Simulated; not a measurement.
Take Mo in the bcc (W type) structure (space group Im-3m, No. 229; a = 3.151 Å) as the base. Axes: x, y, z lie along the cube axes.

Computed with r2SCAN (PAW, no spin-orbit coupling).

For the base:

The shortest interatomic distance is 2.728 Å.

Perturbation: the cell is stretched by 5.83 % along z with no lateral relaxation; the atoms relax in the strained cell.

Predict the new shortest interatomic distance.

The shortest interatomic distance increases by 0.0540 Å to 2.783 Å.

How does this affect the energy relative to the base?

The energy grows by 71 meV/atom.

Without a gap, meshes like the base's 21×21×21 leave anisotropic stresses uncertain by several tenths of a GPa, and small strain energies with them. Stability against distortions was not tested. All final runs are without spin polarisation.
